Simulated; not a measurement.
How the enthalpy of formation of zinc-blende KH (model structure) moves with the method

No measured value is used here. Values are static-lattice energies at 0 K, without zero-point or thermal terms, relative to bcc K and H₂ gas.

```
level (code)     value (eV/atom)
---------------  ---------------
LDA              -0.211
PBE              -0.136
r²SCAN                ?
HSE06            -0.155
PBE0             -0.170
```

Problem. Complete the blanks.

Solution. 
- r²SCAN, value (eV/atom): -0.198

HSE06, PBE0: the reference bcc K is a metal, where exact exchange is sensitive to the k mesh and can open a false gap, which would shift these two values. Values are at the level's own equilibrium cell; HSE06 and PBE0 at the r²SCAN cell. The program's density-functional and Hartree–Fock values are scalar-relativistic unless marked +SOC, with PAW data made under PBE.

A model structure was made by putting elements into a prototype or built by hand; it is no filed structure, need not be a known phase, and can be a saddle point held by its symmetry.
